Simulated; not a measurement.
The structure below was relaxed with r2SCAN/PAW, no SOC.

```
Al
1.0
    2.81751     0.00000     0.00000
   -1.40876     2.44004     0.00000
    0.00000     0.00000     4.65837
Al
2
Direct
  0.33333   0.66667   0.75000
  0.66667   0.33333   0.25000
```

Problem. Find the space group and the Wyckoff positions.

Solution. Space group P6₃/mmc (No. 194); a = b = 2.8175 Å, c = 4.6584 Å, α = β = 90.00°, γ = 120.00°

```csv
atom,site,symmetry,x,y,z
Al,2d,-6m2,0.6667,0.3333,0.2500
```

Problem. Describe the coordination.

Solution. The crystal has 2 atoms in its conventional cell. Conventional cell: a = b = 2.8175 Å, c = 4.6584 Å, α = β = 90.00°, γ = 120.00°. Al is surrounded by 12 Al at 2.818–2.841 Å (anticuboctahedral). (Neighbours: up to the widest gap in distance over summed covalent radii, below 1.35, at either atom.)

No phonon test of stability was made. The cell was made from Hf by this change: Hf → Al; the result is a model cell, its experimental status unchecked. This is not the structure that Al has at room temperature and ambient pressure.
